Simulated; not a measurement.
Starting structure for the (210) surface of beta tin in its 1x1 cell, outermost plane spacing 1.33 Å in the ideal cut.

```
CELL_PARAMETERS angstrom
      3.22612     0.00000     0.00000
      0.00000    13.27129     0.00000
      0.00000     0.00000    27.00000
ATOMIC_POSITIONS crystal
  Sn 0.50000 0.30000 0.30339
  Sn 0.25000 0.80000 0.30339
  Sn 0.00000 0.60000 0.35254
  Sn 0.75000 0.10000 0.35254
  Sn 0.50000 0.90000 0.40169
  Sn 0.25000 0.40000 0.40169
  Sn 0.00000 0.20000 0.45085
  Sn 0.75000 0.70000 0.45085
  Sn 0.50000 0.50000 0.50000
  Sn 0.25000 0.00000 0.50000
  Sn 0.00000 0.80000 0.54915
  Sn 0.75000 0.30000 0.54915
  Sn 0.50000 0.10000 0.59831
  Sn 0.25000 0.60000 0.59831
  Sn 0.00000 0.40000 0.64746
  Sn 0.75000 0.90000 0.64746
  Sn 0.50000 0.70000 0.69661
  Sn 0.25000 0.20000 0.69661
```

The numbers are results of PBE (plane waves to 420 eV, PAW), not measurements.

Slab: 18 atoms, 10.6 Å thick at the start; k 12x3x1, smearing 0.1 eV, dipole-corrected; all atoms relaxed; symmetry of the start imposed; no spin, no spin-orbit, no U.

Which atoms move most when this structure relaxes, how far, and what energy is gained?

the energy falls by 0.50 eV. The outermost atoms move most, but this is no mere surface relaxation: the whole thin slab, its middle layer too, leaves the beta-tin structure, as its two halves of the atoms slide against each other along x. Moves over a fifth of the largest (Å, atoms counted from 1):

```
atom     Δx     Δy     Δz
----  -----  -----  -----
Sn1    0.40   0.44   0.19
Sn2   -0.40   0.44   0.19
Sn17   0.40  -0.44  -0.19
Sn18  -0.40  -0.44  -0.19
Sn3    0.40   0.35   0.14
Sn4   -0.40   0.35   0.14
Sn15   0.40  -0.35  -0.14
Sn16  -0.40  -0.35  -0.14
Sn5    0.40   0.20   0.00
Sn6   -0.40   0.20   0.00
Sn13   0.40  -0.20   0.00
Sn14  -0.40  -0.20   0.00
Sn7    0.41   0.09  -0.01
Sn8   -0.41   0.09  -0.01
Sn11   0.41  -0.09   0.01
Sn12  -0.41  -0.09   0.01
Sn9    0.40   0.00   0.00
Sn10  -0.40   0.00   0.00
```

Path of the relaxation:

```csv
step,E − E_final (eV),largest force component (eV/Å)
1,0.504,0.232
3,0.416,0.022
4,0.410,0.021
6,0.291,0.074
7,0.153,0.090
9,0.028,0.050
10,0.004,0.031
12,0.000,0.007
```
